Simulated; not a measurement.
Input:

```yaml
crystal:
  lattice:
    - [3.97219, 0.00000, 0.00000]
    - [0.00000, 3.97219, 0.00000]
    - [0.00000, 0.00000, 4.11302]
  atoms:
    - { symbol: Ti, position: [0.50000, 0.50000, 0.42120] }
    - { symbol: Ba, position: [0.00000, 0.00000, 0.92119] }
    - { symbol: O, position: [0.50000, 0.50000, 0.92120] }
    - { symbol: O, position: [0.50000, 0.00000, 0.42120] }
    - { symbol: O, position: [0.00000, 0.50000, 0.42120] }
```

No spin polarisation.

1.30 electrons added to each cell, a density of 2.0×10^22 cm⁻³, with a uniform compensating background at fixed cell and a 300 K Fermi–Dirac width.

Calculations: Kohn–Sham DFT with the r2SCAN functional, run with PAW and 500 eV plane waves, no SOC. k-mesh 12×12×11 (Γ-centred); smearing 0.0259 eV (Fermi–Dirac).

### Question
Predict the Fermi level from band edge and gap character.

### Answer
* **Fermi level relative to the doped band's edge (positive inside the band; to 0.05 eV)**: +1.10 eV
* **Gap character**: indirect, A → Γ

Charged cell with a jellium background: band edges are those of the host's band count, and energies are not comparable with the neutral cell. Relaxations can't break the symmetry they start with, and stability was not tested. Run without spin polarisation: BaTiO3.
